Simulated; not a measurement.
Data:

```xyz
6
Lattice="4.8338 0.0000 0.0000 0.0000 4.8338 0.0000 0.0000 0.0000 3.2266" Properties=species:S:1:pos:R:3 pbc="T T T"
Sn     0.0000     0.0000     0.0000
Sn     2.4169     2.4169     1.6133
O      1.4816     1.4816     0.0000
O      3.8985     0.9353     1.6133
O      0.9353     3.8985     1.6133
O      3.3522     3.3522     0.0000
```

No spin polarisation.

Level of theory: PBE (PAW; 420 eV plane waves; spin-orbit coupling left out), earlier PAW set. k-mesh 7×7×10 (Γ-centred); smearing 0.05 eV (Fermi–Dirac).

### Question
Predict the valence-band top at Γ, band gap, electron mass and width of the top valence band.

### Answer
The valence-band top at Γ (three highest levels, from the VBM) is 0.00, -0.74, -0.74 eV. The band gap is 0.71 eV. The electron mass (principal values) is 0.16, 0.17, 0.17 mₑ (at Γ) and the width of the top valence band is 1.18 eV.

Load acts through the strain it causes; cell and atoms are relaxed under it. Effective masses come from finite differences of ±0.01 Å⁻¹. Stability under load was not tested beyond the relaxation. The cell was made from SnO2 in the rutile structure (space group P4_2/mnm, No. 136) by this change: uniaxial stress, 1 GPa compression along z.
